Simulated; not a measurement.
**Pressure series in BN**

Base system: BN in the h-BN type structure (space group P6_3/mmc, No. 194).

```cif
data_B2N2
_chemical_formula_sum 'B2 N2'
_space_group_name_H-M_alt 'P63/mmc'
_space_group_IT_number 194
_space_group_name_Hall '-P 6c 2c'
_cell_length_a 2.50644
_cell_length_b 2.50644
_cell_length_c 6.61469
_cell_angle_alpha 90.000
_cell_angle_beta 90.000
_cell_angle_gamma 120.000
loop_
_atom_site_label
_atom_site_type_symbol
_atom_site_symmetry_multiplicity
_atom_site_Wyckoff_symbol
_atom_site_fract_x
_atom_site_fract_y
_atom_site_fract_z
_atom_site_occupancy
B1 B 2 c 0.33333 0.66667 0.25000 1
N1 N 2 d 0.66667 0.33333 0.25000 1
```

Cell and atoms are relaxed at each pressure.

The values are results of PBE-D3(BJ) (PAW; 420 eV plane waves; without spin-orbit coupling), not measurements.

Candidates:
(a) P = 60 GPa
(b) P = 18 GPa
(c) P = 30 GPa

Base values:

The band gap comes out as 4.24 eV.

Question: Order them by band gap, lowest first.

Answer: (a) P = 60 GPa (3.64 eV), (c) P = 30 GPa (3.86 eV), (b) P = 18 GPa (3.95 eV)

Semilocal Kohn–Sham gaps tend to fall short of experiment. No symmetry-breaking start was tried, so stability is untested. The cell may lie outside the range where this phase exists.
